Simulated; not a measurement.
YN (Fm-3m) under biaxial stress in (001) (compression positive): electron conductivity mass by r2SCAN, rigid bands (plane waves, PAW, scalar-relativistic). The unloaded cell, whose axes the loads refer to:

Space group Fm-3m (No. 225); a = 4.8563 Å, b = 4.8563 Å, c = 4.8563 Å, α = 90.00°, β = 90.00°, γ = 90.00°

```
atom  site  symmetry       x       y       z
----  ----  --------  ------  ------  ------
Y       4a      m-3m  0.0000  0.0000  0.0000
N       4b      m-3m  0.5000  0.5000  0.5000
```
(The calculation used a cell of 2 atoms; values per cell refer to that cell.)

```csv
biaxial stress in (001) (compression positive) (GPa),volume per atom (Å³),electron conductivity mass (mₑ)
-9,14.93,?
-6,14.69,0.231
-3,14.49,0.223
0,14.32,0.216
3,14.16,0.212
6,14.01,0.208
9,13.88,0.204
```

Problem. Fit a straight line to ln(electron conductivity mass) against the load over the rows given, and predict the row at -9 GPa.

Solution. The means are x̄ = 1.500 GPa and ȳ = -1.5349; Σ(x − x̄)(y − ȳ) = -1.274 and Σ(x − x̄)² = 157.5, so the slope is -0.809 % per GPa, and the rows given lie within 0.97 % of the line. At -9 GPa the line gives 0.235 mₑ; the calculation gives 0.240 mₑ, 2.3 % from it.

Masses are for dilute carriers at 300 K, harmonic means over directions unless an axis is named. Spin-orbit coupling is left out. Stresses and pressures are the targets of the relaxation. The structure type is held at every load. Geometry: cell and atoms relaxed with PBEsol.
